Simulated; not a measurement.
A 64-atom cell of C on the Si site in ordered Si7Ge alloy, charge 0, off equilibrium (a step of a relaxation). Calculation: PBE, PAW (plane waves to 420 eV). 2×2×2 shifted k-points, no spin polarisation. The relaxation began from host sites, with small random moves.

```
64
Lattice="11.002 0.000 0.000 0.000 11.002 0.000 0.000 0.000 11.002" Properties=species:S:1:pos:R:3 pbc="T T T"
Ge     0.189     0.199     0.193
Si     0.215     2.555     2.538
C      1.406     1.418     1.420
Si     1.393     4.048     4.046
Si     2.539     0.227     2.530
Si     2.540     2.550     0.214
Si     4.038     1.399     4.043
Si     4.043     4.052     1.401
Ge    -0.006     0.002     5.499
Si    -0.002     2.755     8.259
Si     1.389     1.393     6.893
Si     1.384     4.048     9.681
Si     2.748    -0.004     8.257
Si     2.750     2.756     5.499
Si     4.038     1.384     9.681
Si     4.106     4.113     6.894
Ge    -0.005     5.506    -0.004
Si    -0.005     8.262     2.751
Si     1.388     6.896     1.391
Si     1.385     9.690     4.038
Si     2.747     5.502     2.757
Si     2.749     8.263     0.002
Si     4.108     6.897     4.109
Si     4.036     9.688     1.391
Ge    -0.004     5.472     5.466
Si    -0.009     8.283     8.275
Si     1.388     6.891     6.892
Si     1.389     9.666     9.668
Si     2.748     5.469     8.284
Si     2.743     8.288     5.467
Si     4.100     6.893     9.614
Si     4.106     9.615     6.889
Ge     5.496    -0.002     0.000
Si     5.494     2.754     2.754
Si     6.890     1.393     1.391
Si     6.894     4.113     4.106
Si     8.255     0.003     2.754
Si     8.250     2.760     0.002
Si     9.684     1.394     4.038
Si     9.677     4.052     1.383
Ge     5.465     0.004     5.464
Si     5.462     2.751     8.284
Si     6.886     1.393     6.891
Si     6.885     4.109     9.612
Si     8.276     0.002     8.278
Si     8.284     2.750     5.467
Si     9.658     1.403     9.668
Si     9.612     4.110     6.891
Ge     5.464     5.473     0.001
Si     5.463     8.291     2.747
Si     6.886     6.894     1.394
Si     6.888     9.614     4.107
Si     8.283     5.472     2.747
Si     8.275     8.282    -0.004
Si     9.608     6.895     4.106
Si     9.664     9.672     1.393
Ge     5.501     5.503     5.503
Si     5.498     8.250     8.250
Si     6.891     6.893     6.891
Si     6.889     9.616     9.610
Si     8.246     5.501     8.250
Si     8.248     8.254     5.502
Si     9.608     6.896     9.609
Si     9.607     9.617     6.891
```

Question: Which atoms (counted from 1) feel the largest forces, and how much energy is released by the end of this relaxation?

Answer: 
```csv
atom,Fx,Fy,Fz,size (eV/Å)
Si5,0.24,-0.25,0.41,0.54
Ge1,-0.30,-0.27,-0.29,0.50
Si2,-0.24,0.22,0.31,0.45
Si6,0.26,0.23,-0.15,0.37
C3,0.02,0.05,-0.19,0.19
```
Relaxation lowers the energy by 0.036 eV.
